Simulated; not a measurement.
TiB2 under a change: B interstitial (started 1.54 Å from the nearest host atom), symmetric start

Take a 12-atom supercell of TiB$_{2}$ (space group P6/mmm, No. 191; a = 3.025 Å, c = 3.223 Å) at its relaxed geometry as the base.

Now apply this change: a neutral B interstitial (started 1.54 Å from the nearest host atom), symmetric start, atoms relaxed at fixed cell.

All numbers come from Kohn–Sham DFT with the r2SCAN functional, run with PAW and 500 eV plane waves, no spin-orbit coupling. Γ-centred 12×12×12 mesh, Fermi–Dirac width 0.05 eV.

Pressure: 25.0 GPa (base 0.0 GPa)
Largest displacement of a host atom from its site in the perfect cell: 0.32 Å
Final site of the added atom: 4 B at 1.83 Å and 4 Ti at 1.84–2.55 Å

In so small a cell the defect repeats every few ångströms: this is an ordered compound, not a dilute defect. The defect started on the symmetric site and kept its symmetry, so it may sit on a saddle. The final runs are not spin-polarised. The defect cell is not spin-polarised.
